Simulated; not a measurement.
The parent structure is ZnSnP₂ in the chalcopyrite structure (space group I-42d, No. 122; a = 5.702 Å, c = 11.436 Å). Axes: x, y, z lie along a, b, c of the conventional cell.

All numbers come from PBE (PAW, no spin-orbit coupling).

Base values:

The band gap is 0.68 eV.

Modification: the symmetric strain tensor [0.0060 -0.0106 0.0058; -0.0106 0.0050 -0.0149; 0.0058 -0.0149 -0.0182], atoms relaxed at fixed cell.

Problem. Predict the new largest internal atomic displacement, band gap and energy relative to the base.

Solution. The largest internal atomic displacement amounts to 0.023 Å; the band gap drops by 0.12 eV (0.68 eV → 0.56 eV); the energy increases by 7.2 meV/atom.

Stability against distortions was not tested.
